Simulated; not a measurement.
Start of a relaxation of HfO2 (polar orthorhombic (Pca2_1) start, 24-atom cell) (held in this type by symmetry, stable or not):

```xyz
24
Lattice="5.2700 0.0000 0.0000 0.0000 10.1000 0.0000 0.0000 0.0000 5.0800" Properties=species:S:1:pos:R:3 pbc="T T T"
Hf     2.8036     3.7016     1.3106
Hf     2.8036     8.7516     1.3106
Hf     5.1014     3.7016     3.8506
Hf     5.1014     8.7516     3.8506
Hf     2.4664     1.3483     3.8506
Hf     2.4664     6.3983     3.8506
Hf     0.1686     1.3483     1.3106
Hf     0.1686     6.3983     1.3106
O      4.5744     4.6814     0.6401
O      4.5744     9.7314     0.6401
O      3.3306     4.6814     3.1801
O      3.3306     9.7314     3.1801
O      0.6956     0.3686     3.1801
O      0.6956     5.4187     3.1801
O      1.9394     0.3686     0.6401
O      1.9394     5.4187     0.6401
O      1.2437     2.7119     2.5400
O      1.2437     7.7619     2.5400
O      1.3913     2.7119     0.0000
O      1.3913     7.7619     0.0000
O      4.0263     2.3382     0.0000
O      4.0263     7.3882     0.0000
O      3.8787     2.3382     2.5400
O      3.8787     7.3882     2.5400
```

The numbers are results of PBE (plane waves to 420 eV, PAW), not measurements. Scalar-relativistic, without spin–orbit coupling. Its k-point mesh 4×2×4, Fermi–Dirac width 0.01 eV.

Held fixed: nothing of the cell; free forces relaxed under 0.03 eV/Å.

Question: What does it relax into, and how much energy is released?

Answer: The energy falls by 0.680 eV, and the end has space group Pca2_1, which the start had and the run cannot lower.

```xyz
24
Lattice="5.2928 0.0000 0.0000 0.0000 10.1378 0.0000 0.0000 0.0000 5.1013" Properties=species:S:1:pos:R:3 pbc="T T T"
Hf     2.8183     3.7191     1.3209
Hf     2.8183     8.7880     1.3209
Hf     5.1209     3.7191     3.8715
Hf     5.1209     8.7880     3.8715
Hf     2.4745     1.3498     3.8715
Hf     2.4745     6.4187     3.8715
Hf     0.1719     1.3498     1.3209
Hf     0.1719     6.4187     1.3209
O      4.5803     4.7261     0.5909
O      4.5803     9.7950     0.5909
O      3.3589     4.7261     3.1415
O      3.3589     9.7950     3.1415
O      0.7125     0.3428     3.1415
O      0.7125     5.4117     3.1415
O      1.9339     0.3428     0.5909
O      1.9339     5.4117     0.5909
O      1.4330     2.7234     2.5978
O      1.4330     7.7923     2.5978
O      1.2134     2.7234     0.0472
O      1.2134     7.7923     0.0472
O      3.8599     2.3455     0.0472
O      3.8599     7.4144     0.0472
O      4.0794     2.3455     2.5978
O      4.0794     7.4144     2.5978
```
